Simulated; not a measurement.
Band offset of CsPbBr3/CsSnBr3 (001) on CsSnBr3 by the potential line-up, from a (001) superlattice of 4 unit cells of CsPbBr3 and 4 of CsSnBr3 (both in the cubic perovskite type), in-plane lattice that of CsSnBr3 strained by +1 %; the cell holds Cs8Br24Pb4Sn4 (CsPbBr3 and CsSnBr3 held in this type, which need not be the stable form; untilted and non-polar, as the cell's symmetry holds it, where a distortion can lie lower). Offsets are the edge of CsSnBr3 less that of CsPbBr3.

Levels used, each named beside its values: PBE (plane waves to 420 eV, PAW); HSE06 (plane waves to 420 eV, PAW); HSE06 with spin-orbit coupling (plane waves to 420 eV, PAW). Geometries and values that name no level are of the first. Values not marked SOC have no spin–orbit coupling. Its k-point mesh 5×5×1, Fermi–Dirac width 0.01 eV. HSE06 ran on meshes of its own (3×3×1, 4×4×3, 4×4×4, 3×3×3); its edges and gaps are taken over the mesh and over extra points off it, mostly where PBE has its edges.

| quantity (eV) | CsPbBr3 | CsSnBr3 |
|---|---|---|
| valence edge over the bulk's mean potential (HSE06) | 0.374 | 0.893 |
| conduction edge over the same (HSE06) | 2.647 | 2.043 |

In the superlattice the mean electrostatic potential energy in CsSnBr3 lies +0.407 eV against that in CsPbBr3 (PBE).

**Question.** Work out the offsets and the type of alignment.

**Answer.** Valence: 0.893 − (0.374) + (+0.407) = +0.926 eV. Conduction: 2.043 − (2.647) + (+0.407) = -0.197 eV. Without spin–orbit coupling the junction is type I (straddling). The coupling lowers the Pb 6p conduction edge of CsPbBr3 much more than the Sn 5p edge of CsSnBr3, so it can reverse this small conduction offset and make the junction type II (staggered).
